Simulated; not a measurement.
# What holes 2.0×10^22 cm⁻³ does to BaTiO₃

Consider BaTiO₃ (space group P4mm, No. 99; a = 3.985 Å, c = 4.201 Å).

It is then changed as follows: hole doping at 2.0×10^22 cm⁻³ (1.33 per cell), with a uniform compensating background at fixed cell and a 300 K Fermi–Dirac width.

The values are results of Kohn–Sham DFT with the PBE functional, run with PAW and 420 eV plane waves, spin-orbit coupling left out, not measurements. Settings: 12×12×11 k-points, 0.0259 eV Fermi–Dirac smearing.

| quantity | base | changed | shift |
|---|---|---|---|
| gap between the host's bands | 1.84 eV | 2.43 eV | +0.59 eV |
| gap character | indirect, A → Γ | indirect, A → Γ | – |
| largest internal atomic displacement | – | 0.033 Å | – |
| Fermi level relative to the doped band's edge (positive inside the band; to 0.05 eV) | – | +0.45 eV | – |

Final structure:

```yaml
crystal:
  lattice:
    - [3.98546, 0.00000, 0.00000]
    - [0.00000, 3.98546, 0.00000]
    - [0.00000, 0.00000, 4.20133]
  atoms:
    - { symbol: Ti, position: [0.50000, 0.50000, 0.45053] }
    - { symbol: Ba, position: [0.00000, 0.00000, 0.93248] }
    - { symbol: O, position: [0.50000, 0.50000, 0.89033] }
    - { symbol: O, position: [0.50000, 0.00000, 0.41633] }
    - { symbol: O, position: [0.00000, 0.50000, 0.41633] }
```
Cell charge +1.33467.

Cost of the whole job for the changed cell (relaxation, final SCF and bands): very roughly 2.6 core-minutes.

Carriers are added with a uniform compensating background; total energy and stress of such cells depend on the potential's zero and are not compared. Relaxations can't break the symmetry they start with, and stability was not tested. Run without spin polarisation: BaTiO3.
